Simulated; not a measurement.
N vacancy (broken-bond start) in metastable zinc-blende AlN: one set of geometries, relaxed with PBE, evaluated (PAW, plane waves to 420 eV, 500 eV under r2SCAN) with PBE, r2SCAN.

Cell and caveats: 64-site cell; 2×2×2 shifted k-points; start: the N site; a neighbour pushed 0.95 Å away from the vacancy, which relaxed back to a plain vacancy with four nearly equal Al neighbours; energies good to tenths of an eV.

```tsv
quantity	PBE	r2SCAN
host gap (eV)	3.31	(withheld)
ε(+1/0) above the VBM (eV)	not bound	(withheld)
neutral formation energy against N2 molecule in a box (eV)	5.53	(withheld)
carrier at charge 0	electron in a host band	(withheld)
```

### Question
Given the lower rungs, what does r2SCAN give?

### Answer

- host gap (eV), r2SCAN: 3.92
- ε(+1/0) above the VBM (eV), r2SCAN: 3.57
- neutral formation energy against N2 molecule in a box (eV), r2SCAN: 6.29
- carrier at charge 0, r2SCAN: bound

"Not bound" means that the carrier spreads over host band states in this cell; a shallow level, bound over tens of ångströms, can't be resolved here.

r2SCAN puts ε(+1/0) below the conduction band edge. PBE's computed level (3.26 eV) lies so close to its band edge (3.31 eV) that this cell can't tell a shallow bound state from none.

The program is a code for electronic structure.
